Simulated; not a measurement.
Base system: GeS in the GeS type structure (space group Pnma, No. 62; layered, stacked along the Cartesian x axis).

```yaml
crystal:
  lattice:
    - [10.66092, 0.00000, 0.00000]
    - [0.00000, 3.68123, 0.00000]
    - [0.00000, 0.00000, 4.35573]
  atoms:
    - { symbol: Ge, position: [0.62456, 0.75000, 0.63494] }
    - { symbol: Ge, position: [0.87544, 0.25000, 0.13494] }
    - { symbol: Ge, position: [0.37544, 0.25000, 0.36506] }
    - { symbol: Ge, position: [0.12456, 0.75000, 0.86506] }
    - { symbol: S, position: [0.34932, 0.75000, 0.99502] }
    - { symbol: S, position: [0.15068, 0.25000, 0.49502] }
    - { symbol: S, position: [0.65068, 0.25000, 0.00498] }
    - { symbol: S, position: [0.84932, 0.75000, 0.50498] }
```

Cartesian axes are those of the cell as printed.

The values are results of PBE-D3(BJ) (plane waves to 420 eV, PAW, spin-orbit coupling left out), not measurements.

For the base:

| Quantity | Value |
|---|---|
| Pressure | 0.00 GPa |
| Band gap | 1.24 eV |
| Smallest direct gap | 1.26 eV |
| Gap character | indirect, Γ–Z (67 % along) → Γ |

Now apply this change: compressive biaxial strain of 1.84 % in the plane normal to [001], as in epitaxy on a mismatched substrate; the out-of-plane cell vector and the atoms relax.

Problem. Predict the new pressure, band gap, smallest direct gap, valence-band top at Γ and gap character.

Solution. The pressure (mean of the normal stresses, compression positive) goes from zero to 0.95 GPa; the band gap decreases by 0.04 eV, from 1.24 eV to 1.20 eV; the smallest direct gap rises by 0.132 eV, from 1.26 eV to 1.40 eV; the valence-band top at Γ (three highest levels, from the VBM) amounts to 0.00, -0.64, -0.97 eV; the gap character changes from indirect, Γ–Z (67 % along) → Γ to indirect, Γ → Y–Γ (29 % along).

Gaps are read on the SCF mesh and a high-symmetry path. No phonon test of stability was made. The D3 term's C6 switches between coordination references near this geometry, which can add small steps to energies.

The program is an electronic-structure code.
